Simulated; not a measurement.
SiH3 on the 1x1 (111) surface of fcc Au (the real clean face reconstructs), one in a 2x2 cell, energies for each (29.9 Å²). Energies are against SiH4(g) − ½ H2(g), without zero-point or thermal terms; each row is named by its start. No converged result for: 1 more start.

Level of theory: PBE (plane waves to 420 eV, PAW).

Model: 20-atom slab, 7.2 Å thick at the start under the adsorbate (thin: gaps and levels are the slab's own), 6x6x1 mesh, Fermi-Dirac 0.1 eV, dipole correction, 8 atoms held, the rest relaxed; each run with such symmetry as its start has; spin-polarised, no spin-orbit, no U, no dispersion correction.

A negative adsorption energy means that the adsorbate is more stable on the surface than in its reference. Heights count from the host atoms within 0.3 Å of the top one.

| starting site | E_ads (eV) | height (Å) | nearest host atom (Å) | bonded to | Δ work function (eV) | lateral drift (Å) | moment (μB) |
|---|---|---|---|---|---|---|---|
| top Au | … | 2.56 | Au 2.39 | Au | -0.17 | 0.0 | 0.0 |
| hollow Au-Au-Au over Au at depth 2.4 Å | -0.05 | 2.08 | Au 2.67 | 3 Au | -0.31 | 0.0 | 0.0 |
| hollow Au-Au-Au over Au at depth 4.8 Å | -0.06 | 2.09 | Au 2.66 | 3 Au | -0.32 | 0.0 | 0.0 |

**Question.** What belongs in the gaps?

**Answer.** 
- top Au, E_ads (eV): -0.15
